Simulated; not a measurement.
# HfS2 under a change: electrons 1.5×10^21 cm⁻³

Base system: HfS2 in the CdI2 type structure (space group P-3m1, No. 164; a = 3.630 Å, c = 5.879 Å; layered, stacked along the Cartesian z axis).

It is then changed as follows: 0.101 electrons added to each cell, a density of 1.5×10^21 cm⁻³, with a uniform compensating background at fixed cell and a 300 K Fermi–Dirac width.

The values are results of r2SCAN+rVV10, no spin-orbit coupling, not measurements. Γ-centred 19×19×10 mesh, Fermi–Dirac width 0.0259 eV.

```json
[
 {"quantity": "gap between the host's bands", "base": "1.33 eV", "changed": "1.34 eV", "shift": "+0.01 eV"},
 {"quantity": "Fermi level relative to the doped band's edge (positive inside the band; to 0.05 eV)", "base": "–", "changed": "+0.20 eV", "shift": "–"}
]
```

Final structure:

```
CELL_PARAMETERS angstrom
      3.63033     0.00000     0.00000
     -1.81516     3.14395     0.00000
      0.00000     0.00000     5.87901
ATOMIC_POSITIONS crystal
  Hf 0.00000 0.00000 0.00000
  S  0.33333 0.66667 0.24546
  S  0.66667 0.33333 0.75454
```
Cell charge -0.100651.

Charged cell with a jellium background: band edges are those of the host's band count, energies are not comparable with the neutral cell, and many-body gap narrowing is missing. Spin-orbit coupling, missing from the scalar runs, can matter with Hf. Stability against distortions was not tested.
